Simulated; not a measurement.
Take C (space group Fmmm, No. 69; a = 2.456 Å, b = 4.251 Å, c = 6.753 Å; layered, stacked along the Cartesian z axis) as the base.

All numbers come from Kohn–Sham DFT with the r2SCAN+rVV10 functional, run with PAW and 500 eV plane waves, no spin-orbit coupling.

Before the change:

- Pressure = 0.0 GPa

Now apply this change: every lattice vector is stretched by 0.46 %, atoms relaxed at fixed cell.

### Question
Predict the new energy relative to the base and pressure.

### Answer
The energy grows by 1.5 meV/atom; the pressure (mean of the normal stresses, compression positive) goes from zero to -3.9 GPa.

The mesh was chosen for an insulator and is coarse for the gapless case. The cells carry an imposed strain or load. No phonon test of stability was made. The base started in Cmme and relaxed to Fmmm at this level. This is not the structure that C has at room temperature and ambient pressure.
